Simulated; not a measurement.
```
GaSb
1.0
    0.00000     3.06570     3.06570
    3.06570     0.00000     3.06570
    3.06570     3.06570     0.00000
Sb Ga
1 1
Direct
  0.25000   0.25000   0.25000
  0.00000   0.00000   0.00000
```

Dynamical quadrupoles are not included, which affects long acoustic waves in this non-centrosymmetric crystal.

Q: Estimate the lattice thermal conductivity at 500 K from the phonon Boltzmann equation with three-phonon and isotope scattering, r2SCAN density-functional theory (plane waves, PAW) (third-order constants from a 54-atom supercell out to 5.6 Å, harmonic mesh 6×6×6, k mesh 6×6×6, scattering mesh 15×15×15).

A: κ = 24 W/(m K). The result is for a perfect infinite crystal and omits four-phonon processes.

The program is an electronic-structure code.
